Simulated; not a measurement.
GaN (wurtzite), prismatic {10-10} plane, cut in the gap of 0.93 Å between GaN and GaN layers, slip along 1/3<11-23>. One fault in a tilted cell, atoms relaxed along the normal alone, height held. The relaxation kept the symmetry of its start, so a lower minimum of less symmetry isn't excluded. Γ-centred 8×5×2 mesh, Fermi-Dirac smearing of 0.05 eV. On the geometry relaxed with PBE (plane waves, PAW), PBE's highest fault energy of the shifts 1/6, 1/3, 1/2 and 2/3 is 7.50 J/m². No spin-orbit coupling.

Question: What does r2SCAN give on the same geometry, and which way does PBE differ? What does the single point cost against one with a GGA (PBEsol)?

Answer: 7.98 J/m²: PBE lies below it by 6 %. The others differ from it by -13 % (LDA), -10 % (PBEsol). A single point costs under twice PBEsol's. r2SCAN is a yardstick, not the exact value, and runs at PBE's lattice, where the bulk stands at -11.0 GPa in LDA, -5.9 GPa in PBEsol, -6.1 GPa in r2SCAN.
